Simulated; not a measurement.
The reference is ZrN in the rock salt structure (space group Fm-3m, No. 225; a = 4.595 Å). Axes: x, y, z lie along the cube axes.

Method: plane-wave PAW DFT at the PBE level (unnamed code 420 eV), spin-orbit coupling left out.

One change was made to it: a (001) slab was cut, with vacuum around it, and its atoms were relaxed with the in-plane cell held at the bulk's. Results:

```tsv
quantity	base	after
excess energy per area of both faces (slab less bulk energy over the cell's area: twice a surface energy) (uncertain by up to 0.1 J/m²)	–	2.8 J/m²
layer's space group (with vacuum)	–	P4/nmm (No. 129)
shortest interatomic distance	2.297 Å	2.143 Å
thickness between the outermost nuclei	–	6.96 Å
```

Q: What was done to the base?
(A) 7 layers
(B) 2 layers
(C) 3 layers
(D) 1 layer
(E) 4 layers

A: E, 4 layers. For comparison, the excess energy per area of both faces in the other runs: 2 layers gives 2.8 J/m²; 3 layers gives 2.7 J/m²; 7 layers gives 2.8 J/m²; 1 layer gives 3.60 J/m².

The excess energy carries the mismatch between the slab's and the bulk's meshes. No symmetry-breaking start was tried, so stability is untested.
